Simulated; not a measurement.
Given:

```yaml
crystal:
  lattice:
    - [4.67789, 0.00000, 0.00000]
    - [0.00000, 4.67789, 0.00000]
    - [0.00000, 0.00000, 2.95045]
  atoms:
    - { symbol: Ti, position: [0.00000, 0.00000, 0.00000] }
    - { symbol: Ti, position: [0.50000, 0.50000, 0.50000] }
    - { symbol: O, position: [0.30561, 0.30561, 0.00000] }
    - { symbol: O, position: [0.80561, 0.19439, 0.50000] }
    - { symbol: O, position: [0.19439, 0.80561, 0.50000] }
    - { symbol: O, position: [0.69439, 0.69439, 0.00000] }
```

No spin polarisation.

Level of theory: PBE, without spin-orbit coupling, earlier PAW set. Γ-centred 7×7×11 mesh, Fermi–Dirac width 0.05 eV.

Problem. Estimate the width of the top valence band.

Solution. 1.51 eV.

Problem. What is the computed band gap?

Solution. 1.88 eV.

Problem. What is the computed gap character?

Solution. Direct at Γ.

The cells carry an imposed strain or load. No phonon test of stability was made. The final runs are not spin-polarised. The cell was made from TiO2 in the rutile structure (space group P4_2/mnm, No. 136) by this change: biaxial strain +0.74 %, plane normal [001], relaxed out of plane.
